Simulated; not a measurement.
The reference is InP in the zinc blende structure (space group F-43m, No. 216; a = 5.960 Å).

Level of theory: PBE (PAW, no spin-orbit coupling).

Base values:

| Item | Result |
|---|---|
| Valley order | Γ 0.44 eV; L along ⟨111⟩ 1.38 eV; X along ⟨100⟩ 1.85 eV |

The change: hole doping at 1.0×10^21 cm⁻³ (0.0529 per cell), with a uniform compensating background at fixed cell and a 300 K Fermi–Dirac width.

**Question.** What happens to the Fermi level from band edge?

**Answer.** The Fermi level relative to the doped band's edge (positive inside the band; to 0.05 eV) amounts to +0.20 eV.

**Question.** What does the calculation give for the valley order after the change?

**Answer.** The valley order (the lowest conduction-band minima on the path, energy above the VBM, named in the base's zone) becomes Γ 0.46 eV; L along ⟨111⟩ 1.41 eV; X along ⟨100⟩ 1.90 eV (base: Γ 0.44 eV; L along ⟨111⟩ 1.38 eV; X along ⟨100⟩ 1.85 eV).

Carriers are added with a uniform compensating background; total energy and stress of such cells depend on the potential's zero and are not compared; many-body gap narrowing is missing at this level. Band values are those at the edges of the band gap. Whether these cells are dynamically stable was not tested.
